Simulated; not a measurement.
**ZrN under a change: pressure 18 GPa**

Start from ZrN in the rock salt structure (space group Fm-3m, No. 225; a = 4.5862 Å).

Perturbation: a hydrostatic pressure of 18 GPa.

Level of theory: r2SCAN (PAW, no spin-orbit coupling). k-mesh 17×17×17 (Γ-centred); smearing 0.05 eV (Fermi–Dirac).

```tsv
quantity	base	changed	shift
volume per atom	12.06 Å³	11.35 Å³	-0.71 Å³
lattice parameter a	4.586 Å	4.495 Å	-0.091 Å
shortest interatomic distance	2.293 Å	2.247 Å	-0.046 Å
enthalpy H = E + PV relative to the base's energy	–	+1.31 eV/atom	–
band gap	zero	zero	–
```

Load acts through the strain it causes; cell and atoms are relaxed under it. No phonon test of stability was made. Competing high-pressure phases were not computed. All final runs are without spin polarisation. An odd electron count without spin: ZrN.
